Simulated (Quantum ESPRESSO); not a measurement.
**A self-consistent single point of Lu (P1, 4 atoms in the cell) with Quantum ESPRESSO**

Method of the run: PBE, PSlibrary PAW (PBE) pseudopotentials (plane waves; Quantum ESPRESSO 7.5).

Input:

```fortran
&control
   calculation = 'scf'
   prefix = 'scf'
   outdir = './tmp/'
   pseudo_dir = './'
   tprnfor = .true.
   tstress = .true.
/
&system
   ibrav = 0
   celldm(1) = 6.60013116
   nat = 4
   ntyp = 1
   ecutwfc = 50
   ecutrho = 400
   occupations = 'smearing'
   smearing = 'methfessel-paxton'
   degauss = 0.0099958
/
&electrons
   conv_thr = 1.0d-10
   mixing_beta = 0.7
/
ATOMIC_SPECIES
Lu   174.9668  Lu.pbe-spdn-kjpaw_psl.1.0.0.UPF
CELL_PARAMETERS alat
   1.00000000     0.00000000     0.00000000
  -0.50000014     0.86602537     0.00000000
   0.00000000     0.00000000     3.21750688
ATOMIC_POSITIONS crystal
Lu   -0.04685800    0.00812500   -0.00560800
Lu    0.02668600    0.01425600    0.50801100
Lu    0.32836100    0.65809500    0.24921400
Lu    0.69181000    0.31952500    0.74838300
K_POINTS automatic
6 6 2  0 0 0
```

Output, abridged:

```
     file Lu.pbe-spdn-kjpaw_psl.1.0.0.UPF: wavefunction(s)  5S 5P 5D renormalized
     G-vector sticks info
     --------------------
     sticks:   dense  smooth     PW     G-vecs:    dense   smooth      PW
     Sum        1201     595    187               108207    38261    6227

     bravais-lattice index     =            0
     lattice parameter (alat)  =       6.6001  a.u.
     unit-cell volume          =     801.1389 (a.u.)^3
     number of atoms/cell      =            4
     number of atomic types    =            1
     number of electrons       =        44.00
     number of Kohn-Sham states=           26
     kinetic-energy cutoff     =      50.0000  Ry
     charge density cutoff     =     400.0000  Ry
     scf convergence threshold =      1.0E-10
     mixing beta               =       0.7000
     number of iterations used =            8  plain     mixing
     Exchange-correlation= SLA  PW   PBX  PBC
                           (   1   4   3   4   0   0   0)

     crystal axes: (cart. coord. in units of alat)
               a(1) = (   1.000000   0.000000   0.000000 )
               a(2) = (  -0.500000   0.866025   0.000000 )
               a(3) = (   0.000000   0.000000   3.217507 )

     reciprocal axes: (cart. coord. in units 2 pi/alat)
               b(1) = (  1.000000  0.577350 -0.000000 )
               b(2) = (  0.000000  1.154701  0.000000 )
               b(3) = (  0.000000 -0.000000  0.310800 )

     ./Lu.pbe-spdn-kjpaw_psl.1.0.0.UPF
     Pseudo is Projector augmented-wave + core cor, Zval = 11.0
     Shape of augmentation charge: PSQ
     Using radial grid of 1271 points,  6 beta functions with:
     Q(r) pseudized with 0 coefficients

     atomic species   valence    mass     pseudopotential
     Lu               11.00   174.96680     Lu( 1.00)

     No symmetry found

   Cartesian axes

     site n.     atom                  positions (alat units)
         1        Lu     tau(   1) = (  -0.0509205   0.0070365  -0.0180438  )
         2        Lu     tau(   2) = (   0.0195580   0.0123461   1.6345289  )
         3        Lu     tau(   3) = (  -0.0006866   0.5699270   0.8018478  )
         4        Lu     tau(   4) = (   0.5320475   0.2767168   2.4079275  )

     number of k points=    40  Methfessel-Paxton smearing, width (Ry)=  0.0100
                       cart. coord. in units 2pi/alat
        k(    1) = (   0.0000000   0.0000000   0.0000000), wk =   0.0277778
        k(    2) = (   0.0000000   0.0000000  -0.1553998), wk =   0.0277778
        k(    3) = (   0.0000000   0.1924501   0.0000000), wk =   0.0555556
   [... 37 lines left out ...]

     Dense  grid:   108207 G-vectors     FFT dimensions: (  45,  45, 135)

     Smooth grid:    38261 G-vectors     FFT dimensions: (  30,  30,  96)

     Initial potential from superposition of free atoms

     starting charge      43.9371, renormalised to      44.0000

     Self-consistent Calculation

     iteration #  1     ecut=    50.00 Ry     beta= 0.70
     Davidson diagonalization with overlap
     ethr =  1.00E-02,  avg # of iterations =  2.0

     Threshold (ethr) on eigenvalues was too large:
     Diagonalizing with lowered threshold

     Davidson diagonalization with overlap
     ethr =  4.99E-04,  avg # of iterations =  1.7

     total energy              =   -2669.56319714 Ry
     estimated scf accuracy    <       0.22841904 Ry

     iteration #  2     ecut=    50.00 Ry     beta= 0.70
     Davidson diagonalization with overlap
     ethr =  5.19E-04,  avg # of iterations = 10.0

     total energy              =   -2668.63601178 Ry
     estimated scf accuracy    <      25.65260210 Ry

     iteration #  3     ecut=    50.00 Ry     beta= 0.70
     Davidson diagonalization with overlap
     ethr =  5.19E-04,  avg # of iterations =  8.3

     total energy              =   -2669.68625073 Ry
     estimated scf accuracy    <       0.20992424 Ry

   [... 11 blocks of this kind left out ...]

     iteration # 15     ecut=    50.00 Ry     beta= 0.70
     Davidson diagonalization with overlap
     ethr =  3.86E-12,  avg # of iterations =  1.1

     total energy              =   -2669.72152378 Ry
     estimated scf accuracy    <          2.2E-10 Ry

     iteration # 16     ecut=    50.00 Ry     beta= 0.70
     Davidson diagonalization with overlap
     ethr =  5.08E-13,  avg # of iterations =  4.2

     End of self-consistent calculation

          k = 0.0000 0.0000 0.0000 (  4781 PWs)   bands (ev):

   -46.1973 -46.1068 -46.0642 -45.9535 -17.0480 -16.8303 -16.7875 -16.6967
   -16.6946 -16.6251 -16.6137 -16.5874 -16.5804 -16.5026 -16.4589 -16.4546
     4.0290   5.5724   5.6240   7.5621  10.3609  10.9234  11.1439  12.0996
    12.1161  12.1456

          k = 0.0000 0.0000-0.1554 (  4872 PWs)   bands (ev):

   -46.1973 -46.1068 -46.0642 -45.9535 -17.0029 -16.9508 -16.6968 -16.6946
   -16.6867 -16.6262 -16.6142 -16.5870 -16.5803 -16.5274 -16.4589 -16.4546
     4.4225   4.4925   6.8875   7.0030  10.3082  10.6256  11.7136  11.9822
    12.1882  12.2108

   [... 38 blocks of this kind left out ...]

     the Fermi energy is    10.0332 ev

!    total energy              =   -2669.72152378 Ry
     estimated scf accuracy    <          2.0E-11 Ry
     smearing contrib. (-TS)   =      -0.00094385 Ry
     internal energy E=F+TS    =   -2669.72057994 Ry

     The total energy is F=E-TS. E is the sum of the following terms:
     one-electron contribution =     -86.07812768 Ry
     hartree contribution      =      56.92190000 Ry
     xc contribution           =    -224.02567501 Ry
     ewald contribution        =    -238.54526321 Ry
     one-center paw contrib.   =   -2177.99341404 Ry

     convergence has been achieved in  16 iterations

     Forces acting on atoms (cartesian axes, Ry/au):

     atom    1 type  1   force =     0.01142683   -0.00376744    0.00811990
     atom    2 type  1   force =     0.00066939   -0.00371378   -0.01508714
     atom    3 type  1   force =    -0.00296938    0.00215990    0.00298560
     atom    4 type  1   force =    -0.00912685    0.00532132    0.00398164

     Total force =     0.024544     Total SCF correction =     0.000022

          total   stress  (Ry/bohr**3)                   (kbar)     P=       -6.42
  -0.00004492  -0.00000368   0.00000868           -6.61       -0.54        1.28
  -0.00000368  -0.00004290  -0.00000343           -0.54       -6.31       -0.50
   0.00000868  -0.00000343  -0.00004306            1.28       -0.50       -6.33

   JOB DONE.
```

The run converged in 16 iterations.

The starting cell was generated: these elements placed on a structure prototype, without a prior relaxation; it need not be a known phase or ordering of this composition. Its atoms were displaced at random from the sites of space group no. 194.

Cost on one core of a shared machine: roughly 90 s.
